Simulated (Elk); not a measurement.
Worked example: self-consistent single point of GaN (Fm-3m, 2 atoms in the cell) in Elk.

Method of the run: PBEsol, all-electron FP-LAPW, Elk's shipped species files, APW+lo basis with extra local orbitals (Elk).

The change in words: lattice scaled by 0.98. Reference geometry:
```
GaN
1.0
    0.00000     2.13524     2.13524
    2.13524     0.00000     2.13524
    2.13524     2.13524     0.00000
Ga N
1 1
Direct
  0.00000   0.00000   0.00000
  0.50000   0.50000   0.50000
```

Reference input (self-consistent single point, DFT, PBEsol, all-electron FP-LAPW, Elk's shipped species files, APW+lo basis with extra local orbitals): xctype = 22; rgkmax = 7.5; swidth = 0.00183747 Ha; ngridk = 9 9 9; tforce = true; gmaxvr = 18 1/bohr; lmaxapw = 10; lmaxo = 8; nxlo = 2; lorbcnd = true; lradstp = 2; nrmtscf = 2. This run's input differs from it in these lines:

```diff
@@ -43,5 +43,5 @@
 avec
-    0.0000000000    4.0350093617    4.0350093617
-    4.0350093617    0.0000000000    4.0350093617
-    4.0350093617    4.0350093617    0.0000000000
+    0.0000000000    3.9543086076    3.9543086076
+    3.9543086076    0.0000000000    3.9543086076
+    3.9543086076    3.9543086076    0.0000000000
```

Output, abridged:

```
│ Self-consistent loop started │
│ Loop number : 1 │
 total energy                :     -1998.25283994
│ Loop number : 2 │
 total energy                :     -1998.33894209
RMS change in Kohn-Sham potential (target) :    1.241147354     (  0.1000000000E-05)
Absolute change in total energy (target)   :   0.8610214849E-01 (  0.1000000000E-03)
│ Loop number : 3 │
 total energy                :     -1998.16453066
RMS change in Kohn-Sham potential (target) :    1.212919315     (  0.1000000000E-05)
Absolute change in total energy (target)   :   0.1528858943     (  0.1000000000E-03)
│ Loop number : 4 │
   [... lines left out ...]
Absolute change in total energy (target)   :   0.1401124798E-02 (  0.1000000000E-03)
│ Loop number : 13 │
 total energy                :     -1997.24312755
RMS change in Kohn-Sham potential (target) :   0.1531536633E-05 (  0.1000000000E-05)
Absolute change in total energy (target)   :   0.3668485535E-03 (  0.1000000000E-03)
│ Loop number : 14 │
 total energy                :     -1997.24313045
RMS change in Kohn-Sham potential (target) :   0.2043939657E-06 (  0.1000000000E-05)
Absolute change in total energy (target)   :   0.8882009979E-04 (  0.1000000000E-03)
Convergence targets achieved

│ Loop number : 15 │

Energies :
 Fermi                       :     0.367531353310
 total energy                :     -1997.24312790

Density of states at Fermi energy :   0.2473562963E-02
 (states/Hartree/unit cell)

Estimated indirect band gap :   0.3562342277E-01
 from k-point     12 to k-point     24
Estimated direct band gap   :   0.1153249610
 at k-point      1

Charges :
 core                        :    20.00000000
 valence                     :    18.00000000
 interstitial                :    2.342248784
 muffin-tins (core leakage)
  species :    1 (Ga)
   atom    1                 :    29.43136417     (  0.1894687467E-02)
  species :    2 (N)
   atom    1                 :    6.226387047     (  0.7695862168E-06)
 total in muffin-tins        :    35.65775122
   [... lines left out ...]
   total force               :     0.00000000    0.00000000    0.00000000
   total magnitude           :     0.00000000
 species :    2 (N)
  atom :    1
   Hellmann-Feynman          :    -0.00000000    0.00000000   -0.00000000
   IBS                       :     0.00000000   -0.00000000    0.00000000
   total force               :    -0.00000000    0.00000000    0.00000000
   total magnitude           :     0.00000000
```

The run converged in 15 iterations. The count includes the last loop, which Elk runs after its targets are met. Against the reference run the gap on the mesh goes from 0.590 to 0.969 eV.

The starting cell comes from a database of computed structures (which also holds hypothetical and non-ambient phases and stackings), without a prior relaxation at this level. For this run, on top of that: lattice scaled by 0.98. Values depend on the basis (sphere radii, cutoffs, local orbitals), which need not be converged.
